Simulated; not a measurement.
Related cells compared by their band gap.

Cell A: BN (zinc blende, F-43m), 2 atoms in the cell, k-point mesh 16×16×16 on the run's own vectors.
```xyz
2
Lattice="0.0000 1.8033 1.8033 1.8033 0.0000 1.8033 1.8033 1.8033 0.0000" Properties=species:S:1:pos:R:3 pbc="T T T"
B      0.0000     0.0000     0.0000
N      0.9016     0.9016     0.9016
```

Cell B: BN (P6₃/mmc), 4 atoms in the cell; this is a cell from a database of computed structures that this text hasn't matched to a measured one, k-point mesh 18×18×6 on the run's own vectors.
```
CELL_PARAMETERS angstrom
      2.50580     0.00000     0.00000
     -1.25290     2.17009     0.00000
      0.00000     0.00000     7.10263
ATOMIC_POSITIONS crystal
  B  0.66667 0.33333 0.75000
  B  0.33333 0.66667 0.25000
  N  0.00000 0.00000 0.75000
  N  0.00000 0.00000 0.25000
```

All numbers come from an electronic-structure code, plane waves with PAW, the program's default PAW set, cutoff 420 eV, 500 eV for r2SCAN. The structures are at rest with PBE+D3(BJ); other levels are single points on them. Neutral cells; Fermi-Dirac smearing of at most 0.05 eV in the solids, energies taken to zero width. The lattices are those relaxed with PBE+D3(BJ), so at other levels the solids can be strained, which adds to the spread. A dispersion term ran beside these levels; it doesn't touch the electrons. Gaps are highest filled to lowest empty Kohn-Sham level on the run's k-point mesh, states of defects and surfaces included; edges off the mesh make the true gap smaller, and under 0.08 eV counts as none.

Question: Predict the band gap (eV) of each cell with PBE.

Answer: 
| system | PBE |
|---|---|
| A | 4.48 (indirect) |
| B | 3.63 (indirect) |

With PBE the value of A exceeds that of B by 0.85 eV.

Question: How do the other levels compare?

Answer: 
```
system           r2SCAN
------  ---------------
A       5.01 (indirect)
B       4.09 (indirect)
```

With r2SCAN the value of A exceeds that of B by 0.92 eV.
